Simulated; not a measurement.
ZrSi2 (model structure, started from the fluorite type, Fm-3m, No. 225, 3 atoms in the cell): properties by level of theory

```
level (code)         lattice constant a (Å)  formation enthalpy (eV/atom)
-------------------  ----------------------  ----------------------------
PBE                          6.298                         0.207
PBEsol                  (withheld)                    (withheld)
PBE-D3(BJ)              (withheld)                         0.200
```

What belongs in the gaps?


- PBEsol, lattice constant a (Å): 6.223
- PBEsol, formation enthalpy (eV/atom): 0.171
- PBE-D3(BJ), lattice constant a (Å): 6.214

The program's density-functional and Hartree–Fock values are scalar-relativistic unless marked +SOC, with PAW data made under PBE.

Static lattice: no zero-point or thermal effects.

A model structure was made by putting elements into a prototype or built by hand; it is no filed structure, need not be a known phase, and can be a saddle point held by its symmetry.
